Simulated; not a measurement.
**Al2O3 (C2/m, No. 12, 10 atoms in the cell; start mp-7048; a measured phase of this formula has another space group)**

Level of theory: LDA (PAW).

Numerical settings: plane-wave cutoff 520 eV, 12×12×6 k mesh (along the axes of the cell as run), Fermi–Dirac smearing 0.01 eV, scalar-relativistic PAW data made under PBE.

Cell (relaxed at this level):

Al$_{2}$O$_{3}$ is modelled in the monoclinic space group C2/m (No. 12), Pearson symbol mS20. Conventional cell: a = 11.690 Å, b = 2.892 Å, c = 5.586 Å, α = 90.00°, β = 104.10°, γ = 90.00°. Al1 on 4i is surrounded by 4 O at 1.746–1.785 Å (tetrahedral). Al2 on 4i has 6 O at 1.852–1.979 Å (octahedral). O1 on 4i is coordinated by 1 Al at 1.746 Å and 2 Al at 1.862 Å. O2 on 4i sees 2 Al at 1.747 Å and 1 Al at 1.852 Å (trigonal planar). O3 on 4i has 1 Al at 1.785 Å and 3 Al at 1.921–1.979 Å. (Neighbours: up to the widest gap in distance over summed covalent radii, below 1.35, at either atom; cation-cation and far metal-metal contacts left out.)
(The calculation used a cell of 10 atoms; values per cell refer to that cell.)

| Quantity | Result |
|---|---|
| band gap | 4.84 eV (on the SCF k mesh) |

Note: the relaxation could not lower the start's symmetry, so the cell can be a saddle point above a distorted one.

Computed values are for the static lattice.

Computing time: very roughly 8 core-minutes.

A start named mp-… is a Materials Project structure, which need not be a measured phase.
